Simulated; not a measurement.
Substrate model: beta-cristobalite SiO2(111) with single silanols, 2x2 cell, lowest Si atoms H-capped and held; cell 10.3 x 10.3 Å at 60°; in-plane lattice constant set by hand; about 7 Å thick over the host's atoms, 24 atoms held. Method: PBE-D3(BJ) (plane waves to 420 eV, PAW). Sampling: 1x1x1 k points. The slab states were run without spin polarisation. Results hold for this slab, coverage and mesh. No zero-point or entropy terms are included. Each state was relaxed from one prepared geometry.

End state of this step: H2O attacks the fragment of TMG (once exchanged) and alkane forms. Atoms near the product:

```
atom     x (Å)  y (Å)   z (Å)
------  ------  -----  ------
Si(4)   12.536  4.576   7.611
O(28)   11.060  5.253   7.525
O(50)    7.545  4.248   9.263
O(52)   12.745  4.257   9.211
H(53)   13.582  3.838   9.457
O(54)    9.853  8.771   9.210
H(55)   10.367  8.105   9.690
Ga(a0)   8.406  3.619  10.726
C(a1)   10.065  2.637  10.787
H(a2)   10.827  3.151  10.191
H(a3)   10.394  2.569  11.830
H(a4)    9.908  1.631  10.382
C(a9)   10.487  6.260  11.297
H(a10)  10.833  7.250  11.622
H(a11)  11.255  5.768  10.692
H(a12)   9.560  6.369  10.720
O(b0)    7.413  4.039  12.166
H(b1)   10.282  5.665  12.195
H(b2)    6.614  4.522  11.901
```

**Question.** What energy does it take to move CH4 into the gas, one a cell, with the surface relaxed behind it, and what are its closest contacts before it leaves?

**Answer.** 0.20 eV. Its closest contacts to the rest of the cell: H(a10)...H(55) 2.16 Å, H(a12)...H(55) 2.17 Å, C(a9)...H(55) 2.45 Å.

Here TMG is trimethylgallium. The cristobalite slab is an idealised model of a hydroxylated silica surface, not a relaxed bulk phase.
